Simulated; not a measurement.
Substrate model: beta-cristobalite SiO2(111) with single silanols, 2x2 cell, lowest Si atoms H-capped and held; cell 10.3 x 10.3 Å at 60°; in-plane lattice constant set by hand; about 7 Å thick over the host's atoms, 24 atoms held. Calculation: PBE-D3(BJ) (plane waves to 420 eV, PAW). Sampling: 1x1x1 k points. The slab states were run without spin polarisation. Slab thickness, cell and mesh are as stated and are not converged limits. All energies are electronic energies at 0 K, without vibrations. Each state was relaxed from one prepared geometry.

End state of this step: the surface fragment of BH3 exchanges a second ligand with a neighbouring O-H group. Atoms near the product:

```
atom   x (Å)   y (Å)   z (Å)
-----  -----  ------  ------
Si(8)  4.695  -0.252   7.702
O(19)  1.360   2.343   7.182
O(21)  3.315   0.573   7.422
H(49)  2.249   1.584  10.611
O(52)  2.302   4.093   9.005
H(53)  2.523   3.280   9.484
O(54)  4.795  -0.283   9.337
H(55)  5.570  -0.708   9.729
B(a0)  1.056  -2.461   9.439
H(a2)  2.862   1.305  10.273
H(a3)  1.273  -2.312  10.611
```

Task: What energy does it take to move H2 into the gas, one a cell, with the surface relaxed behind it, and what are its closest contacts before it leaves?

Result: 0.11 eV. Its closest contacts to the rest of the cell: H(49)...H(53) 2.05 Å, H(a2)...H(53) 2.15 Å, H(a2)...O(54) 2.67 Å.

Here BH3 is the monomer. The cristobalite slab is an idealised model of a hydroxylated silica surface, not a relaxed bulk phase.
